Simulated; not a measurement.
Step 1 of the relaxation of Ga on the O site in beta Ga2O3, charge +4: positions (Å) and forces (eV/Å). All values below come from PBE, PAW (plane waves to 420 eV). 2×2×2 shifted k-points, spin-polarised from a moment of 1 μB. The relaxation began from the geometry relaxed at the charge before, with small random moves. Other starts of this defect can end lower.

```
120
Lattice="12.4550 0.0000 0.0019 0.0000 9.2503 0.0000 -2.7845 0.0000 11.4200" Properties=species:S:1:pos:R:3:forces:R:3 pbc="T T T"
Ga    -0.1567     0.0216     4.5480   -2.7883   -1.1338    0.8647
Ga     1.6310     1.6593     1.6471   -1.2618    1.3111   -0.5672
Ga     4.0257     0.0343     3.0602    3.3181   -0.4484   -1.5005
Ga     4.9308     1.6656     0.9643    1.0050    0.0581   -0.9174
Ga     6.3493     1.5833     4.6087    0.5373    0.5587    0.1148
Ga     7.7909     0.0005     1.8331    0.2453   -0.0397   -0.0959
Ga     9.4706     1.5549     3.9371   -0.3558   -0.1037   -0.1929
Ga    11.1042    -0.0097     1.2486   -0.1693    0.4064   -0.6929
O     -1.0816     1.5562     4.2854    0.5163    0.0744   -0.1142
O      1.8918     0.0374     0.7273    0.3415   -0.7790    0.3689
Ga     2.1289     0.0071     4.3202   -0.0125   -0.0357    3.1344
O      3.5336     1.7763     2.2398   -0.3308   -1.4245    1.6520
O      2.8065     1.6883     5.2146   -0.3385   -1.4707   -1.8503
O      5.6052     0.0015     1.6105   -0.7713    0.0534    0.2949
O      5.4263     0.0035     4.3408   -1.8097    0.0768   -0.6201
O      8.0021     1.5131     0.6383   -0.0916    0.0534    0.0141
O      7.6103     1.5534     3.2070   -0.2005   -0.1359    0.1319
O      9.6864     0.0045     2.4856    0.1388   -0.0015    0.2115
O      9.1174    -0.0033     5.1020    0.1014    0.1153    0.0378
O     12.1353     1.5540     1.5484   -0.1707   -0.3092    0.0745
Ga    -1.3839    -0.0034    10.2955   -0.3094    0.2497   -0.4014
Ga     0.0643     1.5586     7.5093   -0.0853    0.7964    0.5152
Ga     1.8708     0.0016     9.5296    0.2802    0.0133    0.1515
Ga     3.4380     1.5590     6.9225    0.4953    0.1515    1.1703
Ga     4.8125     1.5426    10.2418    0.1367   -0.1567   -0.0391
Ga     6.3598     0.0030     7.5460    0.2506   -0.0328    0.3462
Ga     8.1110     1.5388     9.6678   -0.1227   -0.1580   -0.1722
Ga     9.6101     0.0007     6.9085   -0.3731   -0.0077    0.1298
O     -2.3986     1.5374    10.0234    0.2193   -0.1496    0.0558
O      0.2726    -0.0086     6.4222    0.6836    0.1383   -1.7419
O     -0.0530     0.0035     8.9800    0.0261   -0.0119   -0.4167
O      2.0304     1.5479     8.1731   -0.0915   -0.1547   -0.2652
O      1.5099     1.5543    10.6997   -0.0426   -0.0243    0.1713
O      4.4172    -0.0010     7.1835   -0.1863    0.0405   -0.2940
O      3.7921     0.0009     9.9846   -0.1447    0.0355   -0.0055
O      6.7559     1.5550     6.3987   -0.0738   -0.1184   -0.1800
O      6.1867     1.5366     8.9626   -0.0232    0.0252   -0.0397
O      8.2677     0.0021     8.2615    0.1245    0.0144   -0.1665
O      7.7842     0.0041    10.8525    0.1960   -0.0200    0.5633
O     10.5702     1.5644     7.2155    0.3181   -0.2235    0.0016
Ga    -0.0130     3.0833     4.4738   -0.0174    0.1997    0.7193
Ga     1.5519     4.6269     1.7659   -0.2170   -0.0051   -0.0641
Ga     3.3506     3.1016     3.9083   -0.3117    1.1070    0.2524
Ga     4.7887     4.6239     1.1513    0.1759    0.1220   -0.2372
Ga     6.2533     4.6225     4.5446    0.1890    0.2091   -0.0650
Ga     7.8070     3.1110     1.7815    0.0342   -0.0752   -0.0041
Ga     9.5092     4.6215     3.9335   -0.1488    0.1383   -0.2099
Ga    11.0658     3.0835     1.2030    0.0721   -0.0925   -0.0458
O     -0.9993     4.6255     4.2143   -0.0090   -0.0546   -0.0208
O      1.8846     3.1596     0.5312    0.1816   -0.1691    0.2799
O      1.3865     3.0406     3.2254    0.6368   -0.3913   -0.4823
O      3.4489     4.6238     2.4808   -0.0912   -0.0873    0.0515
O      2.9526     4.6262     5.0652    0.0698    0.0140   -0.0002
O      5.8861     3.1552     1.4257   -0.3614   -0.3135    0.0520
O      5.2608     3.0631     4.2621   -0.2790   -0.2928   -0.0965
O      8.1747     4.6241     0.5941    0.0068   -0.0019   -0.0046
O      7.6052     4.6237     3.2070   -0.0844   -0.0296    0.0915
O      9.6832     3.0791     2.4854    0.1325   -0.0681    0.1379
O      9.0767     3.0982     5.0918    0.2110   -0.1472    0.0000
O     12.0668     4.6281     1.4724    0.2277    0.0383    0.1034
Ga    -1.4208     3.1053    10.1695    0.0725   -0.0816   -0.1544
Ga     0.0862     4.6304     7.4295    0.1548   -0.1256    0.2947
Ga     1.8774     3.1035     9.5512   -0.0254    0.1615   -0.0531
Ga     3.4345     4.6317     6.8586   -0.0566   -0.1167    0.2188
Ga     4.8106     4.6319    10.2546    0.0581   -0.0972   -0.1854
Ga     6.3716     3.0950     7.5396    0.1178   -0.0010    0.3012
Ga     8.0836     4.6257     9.6656   -0.0334    0.0601   -0.1399
Ga     9.5848     3.0882     6.8831   -0.2194    0.1607    0.1849
O     -2.4248     4.6292     9.9097   -0.0862    0.0491   -0.0448
O      0.4259     3.0823     6.3060   -0.0378   -0.2197   -0.4382
O     -0.0491     3.1043     8.8826   -0.0315   -0.0685   -0.0548
O      2.0441     4.6231     8.1533   -0.0179    0.0756   -0.0736
O      1.5358     4.6253    10.7651    0.0316    0.0343    0.0288
O      4.4458     3.0985     7.1938   -0.2475   -0.1274   -0.1020
O      3.8128     3.0813     9.9464   -0.0325    0.1477   -0.0392
O      6.7183     4.6218     6.3503   -0.0485    0.0194   -0.1286
O      6.1946     4.6313     8.9576   -0.0961   -0.0088   -0.0065
O      8.2644     3.0865     8.2515    0.0908    0.0116   -0.1460
O      7.7730     3.0701    10.8355    0.0614    0.0581    0.1739
O     10.6021     4.6290     7.1494    0.0110   -0.1021    0.0117
Ga     0.0039     6.1549     4.5240   -0.2526    0.0071   -0.2847
Ga     1.6316     7.5907     1.6431   -0.9006   -0.8459   -0.5834
Ga     3.3087     6.1864     3.9447    0.3682   -1.5421   -0.2423
Ga     4.9313     7.5877     0.9698    0.7609   -0.0707   -0.7044
Ga     6.3470     7.6706     4.6090    0.4588   -0.6930    0.0933
Ga     7.8003     6.1451     1.7739    0.1654    0.0268    0.1004
Ga     9.4765     7.6995     3.9366   -0.6320   -0.0690   -0.2543
Ga    11.0706     6.1778     1.2063   -0.0709   -0.0609    0.0272
O     -1.1248     7.6434     4.2867    1.7711    1.0482    0.1583
O      1.8866     6.0942     0.5222    0.1722    0.3121    0.3946
O      1.4014     6.2131     3.2218    0.0928    0.3263   -0.2751
O      3.5590     7.4404     2.2956   -0.5398    2.0498    1.0132
O      2.8246     7.5641     5.1622   -0.3658    1.9767   -0.5178
O      5.8890     6.1006     1.4263   -0.4264    0.1409    0.0017
O      5.2623     6.1884     4.2630   -0.2902    0.1477   -0.0282
O      7.9957     7.7349     0.6319   -0.0279    0.0552    0.1738
O      7.6084     7.6998     3.2078   -0.1344    0.1799    0.0885
O      9.6781     6.1681     2.4827    0.0998    0.0459    0.0219
O      9.0806     6.1493     5.0912    0.1128    0.0615    0.0470
O     12.1246     7.7127     1.5615    0.2600    0.0298    0.0579
Ga    -1.4164     6.1557    10.1626   -0.0508   -0.0185   -0.1605
Ga     0.0670     7.6890     7.5066   -0.1728   -0.6808    0.5998
Ga     1.8811     6.1503     9.5457    0.0406   -0.2226    0.0170
Ga     3.4395     7.6947     6.9198    0.3201   -0.1214    0.7018
Ga     4.8202     7.7161    10.2416    0.0637    0.1037   -0.1199
Ga     6.3732     6.1560     7.5384    0.1077    0.0146    0.2878
Ga     8.1160     7.7212     9.6684   -0.2101    0.1035   -0.1961
Ga     9.5832     6.1566     6.8849   -0.1406    0.1612    0.0753
O     -2.3960     7.7235    10.0196    0.1865   -0.0012    0.1200
O      0.4315     6.1788     6.3047    0.1793    0.1073    0.1131
O     -0.0516     6.1584     8.8789    0.0838    0.0284   -0.1178
O      2.0368     7.7114     8.1718   -0.1474    0.0832   -0.3186
O      1.5129     7.6917    10.6971   -0.0658    0.0884    0.3006
O      4.4401     6.1609     7.1919   -0.1493    0.1033   -0.0947
O      3.8192     6.1740     9.9506   -0.1414   -0.0543   -0.0858
O      6.7539     7.6968     6.4038   -0.0796    0.1536   -0.2540
O      6.1918     7.7245     8.9670    0.0011   -0.0634   -0.0938
O      8.2678     6.1646     8.2450    0.0086    0.0095   -0.0154
O      7.7745     6.1886    10.8387    0.0996   -0.0466    0.1184
O     10.5764     7.6968     7.2152    0.1824   -0.0366   -0.0005
```

The cell's energy here lies 4.34 eV above the relaxed end, reached after 11 steps.
